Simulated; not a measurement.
## KBr: thickness series

Consider KBr in the rock salt structure (space group Fm-3m, No. 225; a = 6.705 Å). Axes: x, y, z lie along the cube axes.

Free-standing slabs (2 atom(s) a layer) normal to the z axis with 15 Å of vacuum; in-plane cell held at bulk.

Method: PBE, scalar-relativistic without spin-orbit coupling.

Computed cases, in order: 1 layer; 2 layers; 3 layers; 4 layers; 5 layers; 6 layers; 7 layers.

Task: Between which two neighbouring cases does the gap turn between direct and indirect?

Result: Between 1 layer (4.18 eV, indirect, M → Γ) and 2 layers (4.37 eV, direct at Γ). The whole series: 1 layer: 4.18 eV, indirect, M → Γ; 2 layers: 4.37 eV, direct at Γ; 3 layers: 4.32 eV, direct at Γ; 4 layers: 4.32 eV, direct at Γ; 5 layers: 4.32 eV, direct at Γ; 6 layers: 4.31 eV, direct at Γ; 7 layers: 4.31 eV, direct at Γ.

Stability against distortions was not tested. Labels are those of the standard path for the cell's own space group.
